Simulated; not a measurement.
## BaHfO3: response to strain

Base system: BaHfO3 in the cubic perovskite structure (space group Pm-3m, No. 221; a = 4.2062 Å).

Strains are applied to the cell and any free atomic positions relax.

Computed with PBE, no spin-orbit coupling.

```json
[
 {"isotropic strain (%)": "0", "band gap (eV)": "3.62"},
 {"isotropic strain (%)": "0.6", "band gap (eV)": "3.58"},
 {"isotropic strain (%)": "1.2", "band gap (eV)": "3.54"},
 {"isotropic strain (%)": "1.8", "band gap (eV)": "3.50"},
 {"isotropic strain (%)": "2.4", "band gap (eV)": "?"},
 {"isotropic strain (%)": "3", "band gap (eV)": "3.42"}
]
```

Question: Fit E_g = E₀ + Dε (ε in %) to the rows shown and predict the withheld row.

Answer: Least squares on the printed values gives E₀ = 3.62 eV, D = -66.7 meV per % of strain (largest residual 0.00 eV); this predicts 3.46 eV, and the run gives 3.46 eV, in agreement.

With Hf present, leaving out spin-orbit coupling can change the band edges. No phonon test of stability was made.
